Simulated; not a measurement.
Take ZnInGaO4 (space group R3m, No. 160) as the base.

```
CELL_PARAMETERS angstrom
      1.65551     0.95581     8.58742
     -1.65551     0.95581     8.58742
      0.00000    -1.91161     8.58742
ATOMIC_POSITIONS crystal
  In 0.99693 0.99693 0.99693
  Ga 0.21290 0.21290 0.21290
  Zn 0.78126 0.78126 0.78126
  O  0.13652 0.13652 0.13652
  O  0.87896 0.87896 0.87896
  O  0.28862 0.28862 0.28862
  O  0.70480 0.70480 0.70480
```

Cartesian axes are those of the cell as printed.

The values are results of r2SCAN (PAW; 500 eV plane waves; scalar-relativistic without spin-orbit coupling), earlier PAW set, not measurements.

Base values:

* **Band gap**: 1.77 eV
* **Valence-band top at Γ**: 0.00, 0.00, -0.60 eV

Perturbation: uniaxial strain ε_yy = +1.02 %, all other strain components held at zero, atoms relaxed at fixed cell.

What does the calculation give for the band gap after the change?

The band gap decreases by 0.046 eV, from 1.77 eV to 1.73 eV.

How does this affect the stress?

The stress (xx, yy, zz, yz, xz, xy; compression positive) amounts to (-1.44, -2.67, -1.30, -0.09, 0.00, 0.00) GPa.

Predict the new valence-band top at Γ.

The valence-band top at Γ (three highest levels, from the VBM) changes from 0.00, 0.00, -0.60 eV to 0.00, -0.03, -0.59 eV.

Whether these cells are dynamically stable was not tested.
